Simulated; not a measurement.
Consider the formation energy of SnS2 (CdI2 type, P-3m1) from the elements. Reaction: 2 S (Fddd) + Sn (white tin) → SnS2 (CdI2 type). Negative: the products are lower in energy. The value is per atom of the solid.

SnS2 (CdI2 type, P-3m1), 3 atoms in the cell. Conventional cell: a = 3.6690 Å, b = 3.6690 Å, c = 5.8096 Å, α = 90.00°, β = 90.00°, γ = 120.00°.

Method: PAW, neutral cells at 0 K with nuclei at rest, on structures from PBE+D3(BJ). The program runs with its default PAW set. Other levels take these structures. The lattices are those relaxed with PBE+D3(BJ), so at other levels the solids can be strained, which adds to the spread. Larger cells are relaxed from a start prepared with the learned potential CHGNet, on a coarser mesh till forces fall under 0.03 eV/Å, which some starts already meet. A dispersion term (D3(BJ), or D4 for r2SCAN) was computed beside these levels and is taken off wherever the name lacks it. The runs are scalar-relativistic, without spin-orbit coupling.

Measured enthalpy at 298 K, from tabulated formation enthalpies: -0.53 eV/atom (as tabulated in Zhang and co-workers, 2018, doi:10.1038/s41524-018-0065-z). It holds thermal and zero-point parts that the computed values lack, which would shift all levels alike, taken here as about 0.04 eV/atom at most.

### Question
Which of the levels (LDA, PBEsol, r2SCAN) reproduces the measured value best, and by how much do the others miss?

### Answer
| Functional | computed (eV/atom) | computed less measured |
|---|---|---|
| r2SCAN | -0.53 | 0.00 |
| LDA | -0.43 | 0.10 |
| PBEsol | -0.42 | 0.11 |

r2SCAN comes closest here; PBEsol misses by 0.11 eV/atom.
